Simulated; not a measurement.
Starting structure for CO on the 1x1 (110) surface of rutile TiO2 (cut with top plane O), one in a 2x1 cell, started at the site 'over Ti at depth 1.1 Å'.

Host crystal: rutile TiO2, with a band gap (PBE, scalar-relativistic without spin-orbit coupling).

```
CELL_PARAMETERS angstrom
      5.92763     0.00000     0.00000
      0.00000     6.56689     0.00000
      0.00000     0.00000    31.50000
ATOMIC_POSITIONS crystal
  O  0.00000 0.00000 0.29869
  O  0.50000 0.00000 0.29869
  O  0.25000 0.68846 0.33664
  O  0.75000 0.68846 0.33664
  O  0.25000 0.31154 0.33664
  O  0.75000 0.31154 0.33664
  Ti 0.00000 0.50000 0.34831
  Ti 0.50000 0.50000 0.34831
  Ti 0.25000 0.00000 0.33246
  Ti 0.75000 0.00000 0.33246
  O  0.00000 0.00000 0.38055
  O  0.50000 0.00000 0.38055
  O  0.00000 0.50000 0.40535
  O  0.50000 0.50000 0.40535
  O  0.25000 0.19592 0.44574
  O  0.75000 0.19592 0.44574
  O  0.25000 0.80408 0.44574
  O  0.75000 0.80408 0.44574
  Ti 0.00000 0.00000 0.43812
  Ti 0.50000 0.00000 0.43812
  Ti 0.25000 0.50000 0.45163
  Ti 0.75000 0.50000 0.45163
  O  0.00000 0.50000 0.48751
  O  0.50000 0.50000 0.48751
  O  0.00000 0.00000 0.51249
  O  0.50000 0.00000 0.51249
  O  0.25000 0.69592 0.55426
  O  0.75000 0.69592 0.55426
  O  0.25000 0.30408 0.55426
  O  0.75000 0.30408 0.55426
  Ti 0.00000 0.50000 0.56188
  Ti 0.50000 0.50000 0.56188
  Ti 0.25000 0.00000 0.54837
  Ti 0.75000 0.00000 0.54837
  O  0.00000 0.00000 0.59465
  O  0.50000 0.00000 0.59465
  O  0.00000 0.50000 0.61945
  O  0.50000 0.50000 0.61945
  O  0.25000 0.18846 0.66336
  O  0.75000 0.18846 0.66336
  O  0.25000 0.81154 0.66336
  O  0.75000 0.81154 0.66336
  Ti 0.00000 0.00000 0.65169
  Ti 0.50000 0.00000 0.65169
  Ti 0.25000 0.50000 0.66754
  Ti 0.75000 0.50000 0.66754
  O  0.00000 0.50000 0.70131
  O  0.50000 0.50000 0.70131
  C  0.25000 0.50000 0.76099
  O  0.25000 0.50000 0.79750
```

Calculation: PBE (plane waves to 420 eV, PAW).

Slab: 50 atoms, 12.7 Å thick at the start under the adsorbate; k 4x3x1, smearing 0.01 eV, dipole-corrected; 24 atoms held, the rest relaxed; symmetry of the start imposed; no spin, no spin-orbit, no U, no dispersion correction. Held atoms (counted from 1): 1, 2, 3, 4, 5, 6, 7, 8, 9, 10, 11, 12, 13, 14, 15, 16, 17, 18, 19, 20, 21, 22, 23, 24.

### Question
Which atoms move most when this structure relaxes, how far, and what energy is gained?

### Answer
the energy falls by 0.66 eV. At the end no host atom lies within bonding distance: the CO has left the surface. The Ti under this start is the six-coordinated one between bridging O atoms, not the exposed five-coordinated Ti, where CO usually binds, so this run doesn't show that CO fails to bind to this face. In PBE this state lies 0.05 eV over the lowest of the starts that converged ('over O at depth 1.2 Å'). Moves over a fifth of the largest (Å, atoms counted from 1):

```tsv
atom	Δx	Δy	Δz
C49	0.00	0.00	2.04
O50	0.00	0.00	2.02
```

Path of the relaxation:

```json
[
 {"step": "1", "E − E_final (eV)": "0.665", "largest force component (eV/Å)": "2.778"},
 {"step": "3", "E − E_final (eV)": "0.199", "largest force component (eV/Å)": "0.861"},
 {"step": "5", "E − E_final (eV)": "0.061", "largest force component (eV/Å)": "0.354"},
 {"step": "7", "E − E_final (eV)": "0.016", "largest force component (eV/Å)": "0.261"},
 {"step": "8", "E − E_final (eV)": "0.007", "largest force component (eV/Å)": "0.086"},
 {"step": "10", "E − E_final (eV)": "0.001", "largest force component (eV/Å)": "0.076"},
 {"step": "12", "E − E_final (eV)": "0.000", "largest force component (eV/Å)": "0.010"},
 {"step": "14", "E − E_final (eV)": "0.000", "largest force component (eV/Å)": "0.005"}
]
```
